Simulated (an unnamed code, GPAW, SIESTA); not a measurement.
## One structure in several programs: MoSi₂ (P1, 3 atoms in the cell)

Self-consistent single point.

```yaml
crystal:
  lattice:
    - [-1.60500, 1.60500, 3.92500]
    - [1.60500, -1.60500, 3.92500]
    - [1.60500, 1.60500, -3.92500]
  atoms:
    - { symbol: Si, position: [0.65162, 0.66315, 0.99126] }
    - { symbol: Si, position: [0.34219, 0.31510, 0.97653] }
    - { symbol: Mo, position: [0.00618, 0.02174, 0.03221] }
```

Shared settings, as the unnamed code writes them: kpoints.mp_grid.grid = 7 7 9; scf.occupations.method = gaussian; scf.occupations.width = 0.0073 Ry. Potentials and cutoffs stand in the table.

| code | model | pressure (GPa) | largest force (eV/Å) | cutoff |
|---|---|---|---|---|
| SIESTA | GGA PBEsol, numerical atomic orbitals DZP, PseudoDojo PBEsol standard norm-conserving potentials (rewritten from UPF to PSML) | -0.10 | 1.453 | grid 300 Ry |
| unnamed code | PBEsol, default PAW files made with PBE | -1.18 | 1.404 | 30.9 Ry |
| GPAW | PBEsol, GPAW PAW datasets PBEsol (made by gpaw-setup) | -0.46 | 1.432 | 600 eV |

Size of the force on each atom (eV/Å): Sizes of forces hide their directions.

```json
[
 {"code": "SIESTA", "Si1": "0.638", "Si2": "1.453", "Mo3": "1.358"},
 {"code": "unnamed code", "Si1": "0.604", "Si2": "1.404", "Mo3": "1.341"},
 {"code": "GPAW", "Si1": "0.622", "Si2": "1.432", "Mo3": "1.362"}
]
```

On the unnamed code's run: spin polarisation is off.

The spread over the programs that give each value: pressure within 1.08 GPa; largest force within 0.049 eV/Å.

SIESTA uses small atom-centred bases, whose incompleteness enters pressures, forces and empty levels differently from a plane-wave cutoff. The unnamed code's pressure is given at a fixed set of plane waves, as the other plane-wave codes print theirs; with its correction for the finite basis it is -1.15 GPa.

The starting cell has typed, rounded lattice constants, without a prior relaxation at this level. Its atoms were displaced at random from the sites of space group no. 139.

Keys are those of the unnamed code.
